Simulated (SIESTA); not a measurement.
A short convergence ladder for Lu (P6_3/mmc, 2 atoms in the cell)

```xyz
2
Lattice="1.7412 -3.0159 0.0000 1.7412 3.0159 0.0000 0.0000 0.0000 5.5222" Properties=species:S:1:pos:R:3 pbc="T T T"
Lu     1.7412     1.0053     1.3806
Lu     1.7412    -1.0053     4.1417
```

Base method: GGA PBE, numerical atomic orbitals DZP, PseudoDojo PBE standard norm-conserving potentials (rewritten from UPF to PSML) (SIESTA 5.4.2).

Base settings: XC.functional = GGA; XC.authors = PBE; potentials = PseudoDojo PBE standard; PAO.BasisSize = DZP; PAO.EnergyShift = 0.01 Ry; MeshCutoff = 300 Ry; kgrid.MonkhorstPack = 8 8 4; OccupationFunction = MP; OccupationMPOrder = 0; ElectronicTemperature = 1160.45 K.

**The size of a vacancy's supercell**

On Lu (P6_3/mmc, 2 atoms in the cell), and larger cells.

Steps: 1 x 1 x 1 supercell, one Lu atom taken out, nothing relaxed; 2 x 1 x 1 supercell, one Lu atom taken out, nothing relaxed; and so on, with the mesh thinned in proportion.

Only quantities that move along the ladder and can be compared are tabulated.

```csv
atoms,unrelaxed vacancy energy (eV)
2,1.789
4,2.400
8,2.828
16,2.615
```

Smallest size that holds the unrelaxed vacancy energy within 0.1 eV: not settled: the last two steps still differ by 0.21 eV, over half the tolerance, so the ladder does not show it.

On the base run: the starting cell has typed, rounded lattice constants, without a prior relaxation at this level. Its lattice was rescaled by up to half a per cent. Values carry the incompleteness of an atom-centred basis.
